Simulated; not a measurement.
A 65-atom cell of Cu interstitial in silicon, charge +1, off equilibrium (a step of a relaxation). The numbers are results of PBE, PAW (plane waves to 420 eV), not measurements. 2×2×2 shifted k-points, no spin polarisation. The relaxation began from host sites, with small random moves. Other starts of this defect can end lower.

```
65
Lattice="10.940 0.000 0.000 0.000 10.940 0.000 0.000 0.000 10.940" Properties=species:S:1:pos:R:3 pbc="T T T"
Si    -0.003    -0.005    -0.006
Si    -0.002     2.744     2.737
Si     1.369     1.359     1.364
Si     1.411     4.076     4.134
Si     2.737     0.004     2.728
Si     2.744     2.737     0.000
Si     4.098     1.312     4.079
Si     4.145     4.067     1.389
Si     0.005    -0.003     5.477
Si     0.007     2.733     8.210
Si     1.374     1.362     6.841
Si     1.368     4.098     9.565
Si     2.730     0.007     8.202
Si     2.784     2.759     5.446
Si     4.095     1.363     9.573
Si     4.126     4.086     6.890
Si     0.008     5.473     0.001
Si    -0.007     8.209     2.730
Si     1.359     6.836     1.371
Si     1.370     9.581     4.105
Si     2.739     5.410     2.742
Si     2.727     8.208     0.002
Si     4.093     6.888     4.072
Si     4.109     9.574     1.362
Si    -0.001     5.477     5.465
Si    -0.002     8.198     8.210
Si     1.370     6.839     6.846
Si     1.369     9.576     9.581
Si     2.734     5.469     8.196
Si     2.727     8.202     5.473
Si     4.099     6.838     9.581
Si     4.099     9.568     6.831
Si     5.473    -0.009    -0.001
Si     5.463     2.756     2.791
Si     6.836     1.364     1.359
Si     6.891     4.118     4.081
Si     8.206    -0.001     2.726
Si     8.200     2.742     0.002
Si     9.567     1.361     4.106
Si     9.565     4.102     1.362
Si     5.468    -0.006     5.477
Si     5.462     2.733     8.208
Si     6.839     1.360     6.833
Si     6.836     4.107     9.580
Si     8.200    -0.003     8.211
Si     8.201     2.742     5.466
Si     9.578     1.364     9.566
Si     9.575     4.110     6.834
Si     5.468     5.474    -0.008
Si     5.462     8.200     2.735
Si     6.839     6.843     1.360
Si     6.832     9.579     4.106
Si     8.202     5.465     2.728
Si     8.210     8.202    -0.007
Si     9.566     6.835     4.096
Si     9.569     9.576     1.360
Si     5.517     5.474     5.433
Si     5.470     8.200     8.198
Si     6.829     6.840     6.839
Si     6.839     9.566     9.567
Si     8.208     5.474     8.212
Si     8.200     8.198     5.471
Si     9.565     6.833     9.572
Si     9.570     9.570     6.846
Cu     4.103     4.144     4.059
```

Which atoms (counted from 1) feel the largest forces, and how much energy is released by the end of this relaxation?


| atom | Fx | Fy | Fz | size (eV/Å) |
|---|---|---|---|---|
| Si34 | 1.08 | -1.25 | -0.90 | 1.88 |
| Si21 | -0.75 | 1.35 | -0.96 | 1.82 |
| Si14 | -0.53 | -1.23 | 1.14 | 1.75 |
| Si4 | -0.97 | 0.24 | -0.22 | 1.03 |
| Si57 | -0.03 | 0.50 | 0.75 | 0.90 |
| Si8 | -0.29 | 0.29 | -0.67 | 0.79 |
Relaxation lowers the energy by 0.49 eV.
